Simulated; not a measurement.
Consider the following.

```
CELL_PARAMETERS angstrom
      0.00000     3.21436     3.21436
      3.21436     0.00000     3.21436
      3.21436     3.21436     0.00000
ATOMIC_POSITIONS crystal
  In 0.00000 0.00000 0.00000
  Sb 0.25000 0.25000 0.25000
```

The numbers are results of PBEsol, rigid bands (plane waves, PAW, scalar-relativistic), not measurements. Condition of this run: hydrostatic pressure 2 GPa (the target of the relaxation). Geometry: cell and atoms relaxed with PBEsol, then loaded as said.

Q: Is this a good metal at this level?

A: No gap shows at this level, but r2SCAN opens one on the same cell, so the missing gap may be the functional's error (that test had no spin-orbit coupling). N(E_F) = 0.00158 states/eV a cell at 300 K and the Drude plasma energy along the best axis is 0.150 eV, against 9 to 13 eV for Cu, Ag and Al at such levels.

Spin-orbit coupling is left out; it can open or close a small gap.
